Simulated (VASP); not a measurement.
**IrO2: stress against strain**

IrO2 (rutile, P4_2/mnm, 10.608 Å³/atom and stress up to 0.16 GPa in the relaxed cell, c along z) under an equal strain ε along x and y, with z held. PBEsol in VASP (plane waves, PAW), 600 eV, 10×10×14 Γ-centred mesh, Methfessel-Paxton smearing 0.10 eV; ions are relaxed, or left where forces stay under 0.02 eV/Å, within the symmetry of each cell. Stress is positive for a compressed cell.

Here s stands for strain and y for stress xx.

```csv
strain (%),stress xx (GPa)
-1.50,9.70
-1.00,6.23
-0.50,2.93
0.00,-0.16
1.00,-6.02
1.50,-8.72
3.00,?
```

Problem. Using a straight line, estimate the missing y at s = 3.00 from the other rows, showing the fit.

Solution. Means: s -0.083333, y 0.660. About the means, the sum of products is -41.015 and the sum of squares of s is 6.7083; the slope is their ratio. Least squares gives y = 0.150 - 6.1140·s. Residuals (row less fit): 0.379, -0.034, -0.277, -0.310, -0.056, 0.301; standard error 0.321 (degrees of freedom: 4). The slope gives the elastic constants C11 + C12 = about 610 GPa. At the withheld row, y = 0.150 - 6.1140 × 3.0 = -18.192 GPa. The calculation gives -15.97 GPa, 2.222 GPa above the prediction (8.7 % of the range of y in the table). The row lies outside the fitted rows, so this is an extrapolation. From the scatter of the fitted rows alone, a prediction at this place has a standard error of 0.515 GPa, so the miss is 4.3 times that.

A polynomial of degree 2 through the 11 other runs of the series gives -15.84 there, so most of the miss is curvature that the fit leaves out. In a metal these values are sensitive to mesh and smearing; energies are taken to zero smearing, stresses follow the free energy. The runs aren't spin-polarised. Spin-orbit coupling is left out, which can shift these values for the heavy elements here. Rows are the converged runs of the series near zero and its far end, less any whose ions stayed unrelaxed beside relaxed ones; series whose fitted rows scatter by over a few per cent of the range, as at a crossing or softening among them, aren't shown in this form. Most that stay on the fit to the last digits aren't either.
